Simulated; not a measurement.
Adsorption energy and surface dipole of CO on the 1x1 (10-10) surface of wurtzite GaN (cut with top plane Ga + N), one in a 2x1 cell, started at the site 'hollow Ga-Ga-N-N', worked from the runs' numbers; total energies count from the potentials' own zero.

The numbers are results of PBE with D3(BJ) dispersion (plane waves to 420 eV, PAW), not measurements.

Slab: 34 atoms, 9.3 Å thick at the start under the adsorbate (thin: gaps and levels are the slab's own); k 3x4x1, smearing 0.01 eV, dipole-corrected; 16 atoms held, the rest relaxed; no symmetry held; no spin, no spin-orbit, no U. At the end it is bonded to Ga + N. In D3-corrected PBE it is, or lies within 0.03 eV of, the lowest of the starts that converged.

```tsv
quantity	value
slab with the adsorbate	-67504.133 eV
clean slab, same cell and mesh	-66686.574 eV
reference, CO(g)	-816.620 eV
area of the cell	33.75 Å²
change of the step from the bottom to the top vacuum level	1.485 eV
```

Question: What is the adsorption energy against this reference?

Answer: E(slab + adsorbate) − E(slab) − E(reference) = -0.94 eV, so in this state the adsorbate is more stable than in the reference, at a coverage of 2.96 a nm².

Question: What dipole does adsorption add to the slab along the outward normal (Helmholtz relation, ε₀ = 0.005526 e/(V·Å))?

Answer: p = −ε₀·A·ΔV = -0.277 e·Å = -1.33 D; its negative end points to the vacuum, which raises the vacuum level.
